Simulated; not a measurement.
Data:

```yaml
crystal:
  lattice:
    - [0.00000, 3.42164, 3.38742]
    - [3.42164, 0.00000, 3.38742]
    - [3.42164, 3.42164, 0.00000]
  atoms:
    - { symbol: Rb, position: [0.00000, 0.00000, 0.00000] }
    - { symbol: Br, position: [0.50000, 0.50000, 0.50000] }
```

No spin polarisation.

Level of theory: PBEsol, scalar-relativistic without spin-orbit coupling. k-mesh 8×8×8 (Γ-centred); smearing 0.05 eV (Fermi–Dirac).

**Question.** Predict the pressure and gap character.

**Answer.** The pressure (mean of the normal stresses, compression positive) is 0.16 GPa. The gap character comes out as direct at Γ.

The cells carry an imposed strain or load. No phonon test of stability was made. The cell was made from RbBr in the rock salt structure (space group Fm-3m, No. 225) by this change: uniaxial strain ε_zz = −1.00 %.
